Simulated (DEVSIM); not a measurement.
Structure: TiN/Si3N4/p-In0.53Ga0.47As capacitor, at 300 K.

Layer 1 from the left is Si3N4, thickness (nm) 28.0. Layer 2 from the left is In0.53Ga0.47As, thickness (nm) 6800, Na (cm⁻³) 6.9e15.

Metal gate on the left, work function 4.7 eV. Fixed charge at the semiconductor interface -1e10 cm⁻² (in units of +e); no interface traps.

Constants are typed, rounded textbook-type inputs, not results; the design itself was drawn at random and stands for no fabricated device. Values at 300 K.

Si3N4: gap (eV) 5.1, affinity (eV) 2.1, permittivity 7.5. In0.53Ga0.47As: gap (eV) 0.74, affinity (eV) 4.51, permittivity 13.9, Nc (cm⁻³) 2.1e17, Nv (cm⁻³) 7.7e18.

Model (solved in DEVSIM): 1D Poisson equation in equilibrium, Boltzmann statistics, complete ionisation; no quantum confinement or tunnelling. Metal contacts follow the ideal Schottky-Mott rule: no Fermi-level pinning, no interface dipoles.

Problem. What does the simulation give for the flat-band voltage, the threshold voltage (band bending 2φF)?

Solution. flat-band voltage -0.36 V; threshold voltage (band bending 2φF) 0.26 V.
